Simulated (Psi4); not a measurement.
Psi4 1.11, HF/def2-svp: Ge(All)2(Me)2 (C=C[CH2][Ge]([CH3])([CH3])[CH2]C=C), 25 atoms. The geometry is a generated start, not checked to be a minimum at this level.

| Item | Result |
|---|---|
| task | energy |
| method | scf |
| basis | def2-svp |
| scf_type | df (default) |
| guess | auto, which took SAD (default) |
| diis_max_vecs | 10 (default) |
| scf_initial_accelerator | adiis (default) |
| e_convergence | 1e-06 (default) |
| d_convergence | 1e-06 (default) |
| basis functions | 224 |

On 4 threads. Build: conda-forge: OpenMP (LLVM), MKL, Libint2. Single runs; times are not shown.

Values of memory tried: 8 GB, 4 GB, 2 GB, 1 GB, 0.5 GB, 0.3 GB.

What happens as the memory setting falls?

It runs down to 0.3 GB, the lowest tried, with the same result. At 8 GB: SCF: fitted integrals in core. From 0.3 GB down: SCF: fitted integrals on disk.

```json
[
 {"memory": "8 GB", "path": "SCF: fitted integrals in core", "peak memory": "0.80 GiB"},
 {"memory": "4 GB", "path": "SCF: fitted integrals in core", "peak memory": "0.79 GiB"},
 {"memory": "2 GB", "path": "SCF: fitted integrals in core", "peak memory": "0.79 GiB"},
 {"memory": "1 GB", "path": "SCF: fitted integrals in core", "peak memory": "0.78 GiB"},
 {"memory": "0.5 GB", "path": "SCF: fitted integrals in core", "peak memory": "0.62 GiB"},
 {"memory": "0.3 GB", "path": "SCF: fitted integrals on disk", "peak memory": "0.43 GiB"}
]
```

Peak memory is the kernel's count for the largest process, libraries included and scratch files not. The peak passes the setting at 0.5 GB, 0.3 GB: it is no hard cap.
